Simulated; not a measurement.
A junction of GaP and InP (zinc blende or diamond type) with the (001) plane, the lattice of GaAs, plain interfaces has a valence offset of -0.01 eV and a conduction offset of -0.43 eV (InP less GaP; cell of 6/6 layers).

Plane-wave PAW runs of the program at 420 eV without spin–orbit coupling: superlattices relaxed at PBE give the line-up of the potential, and HSE06 the edges of the strained bulks, on coarser meshes and at the points of PBE's edges. Conduction edges are the lowest valleys, and lattices are PBE's, which mostly lie over measured ones. Materials are held in the type named, stable or not, and perovskites are cubic and untilted by symmetry.

The pair is picked from cases where an offset moves by 0.05 eV or more; larger jumps than 0.2 eV per 1 % of strain, or 0.6 eV, are left out as doubtful line-ups.

Q: How do they change on going to the (110) plane (cell of 7/7 layers)?

A: The valence offset moves by +0.12 eV to +0.11 eV, and the conduction offset moves by +0.20 eV to -0.23 eV.
